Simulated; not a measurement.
Levels about the gap of amorphous alumina (Al32O48) (80 atoms in a cell of 883 Å³, 3.07 g/cm³; zone centre alone, so wide bands show as single levels with stretches between that a denser mesh fills), at the geometry that PBE relaxed, where it gives 0.1 GPa on a denser mesh. The participation number counts the atoms over which a state spreads; weights are charges in smoothed Voronoi cells. The levels come from a single point, so bond lengths are those of that geometry. Method of the levels: PBE, scalar-relativistic without spin-orbit coupling. Sampling: the zone centre alone; Fermi-Dirac width 0.02 eV; no spin polarisation. At PBE the levels at the filled edge of the gap are localised (band-tail or defect states), and the nearest spread-out levels lie 4.0 eV apart at the zone centre.

Preparation: random packing, a CHGNet melt and quench, and a DFT relaxation. O atoms were pushed apart under 1.9 Å during the dynamics, to hinder bonds among them. The hot cell started wider than the set density and was brought back towards it in steps. It is the lowest in DFT energy of 2 quenches. It is a model cell: composition and starting density were chosen by hand, and all elements were melted together. No dispersion term was used. Its density started from a set value of 3.04 and ended at 3.07 g/cm³. The quench (nominally 280 K/ps over its main leg) was far faster than any real one, so the model tends to hold more defects than a real film. A cell of this size samples the disorder only roughly. Volume and shape were free in the relaxation.

```json
[
 {"E - E(highest filled), eV": "-0.40", "filling": "filled", "participation number": "14.9", "largest on": "O, 3 neighbours", "weight O": "0.95", "weight Al": "0.05"},
 {"E - E(highest filled), eV": "-0.30", "filling": "filled", "participation number": "9.9", "largest on": "O, 3 neighbours", "weight O": "0.95", "weight Al": "0.05"},
 {"E - E(highest filled), eV": "-0.30", "filling": "filled", "participation number": "17.3", "largest on": "O, 3 neighbours", "weight O": "0.95", "weight Al": "0.05"},
 {"E - E(highest filled), eV": "-0.26", "filling": "filled", "participation number": "16.6", "largest on": "O, 3 neighbours", "weight O": "0.95", "weight Al": "0.05"},
 {"E - E(highest filled), eV": "-0.15", "filling": "filled", "participation number": "10.7", "largest on": "O, 3 neighbours", "weight O": "0.95", "weight Al": "0.05"},
 {"E - E(highest filled), eV": "-0.07", "filling": "filled", "participation number": "7.6", "largest on": "O, 3 neighbours", "weight O": "0.95", "weight Al": "0.05"},
 {"E - E(highest filled), eV": "0.00", "filling": "filled", "participation number": "5.8", "largest on": "O, 3 neighbours", "weight O": "0.94", "weight Al": "0.06"},
 {"E - E(highest filled), eV": "3.74", "filling": "empty", "participation number": "70.7", "largest on": "Al, 4 neighbours", "weight O": "0.59", "weight Al": "0.41"},
 {"E - E(highest filled), eV": "5.65", "filling": "empty", "participation number": "30.9", "largest on": "Al, 4 neighbours", "weight O": "0.57", "weight Al": "0.43"},
 {"E - E(highest filled), eV": "5.96", "filling": "empty", "participation number": "38.2", "largest on": "Al, 5 neighbours", "weight O": "0.61", "weight Al": "0.39"},
 {"E - E(highest filled), eV": "6.04", "filling": "empty", "participation number": "38.2", "largest on": "Al, 4 neighbours", "weight O": "0.60", "weight Al": "0.40"},
 {"E - E(highest filled), eV": "6.20", "filling": "empty", "participation number": "52.0", "largest on": "Al, 4 neighbours", "weight O": "0.63", "weight Al": "0.37"},
 {"E - E(highest filled), eV": "6.27", "filling": "empty", "participation number": "49.5", "largest on": "Al, 4 neighbours", "weight O": "0.64", "weight Al": "0.36"}
]
```

Most localised among these is the filled level at +0.00 eV, on a O atom, which has 3 neighbours (Al 1.74 Å, Al 1.75 Å, Al 2.38 Å).
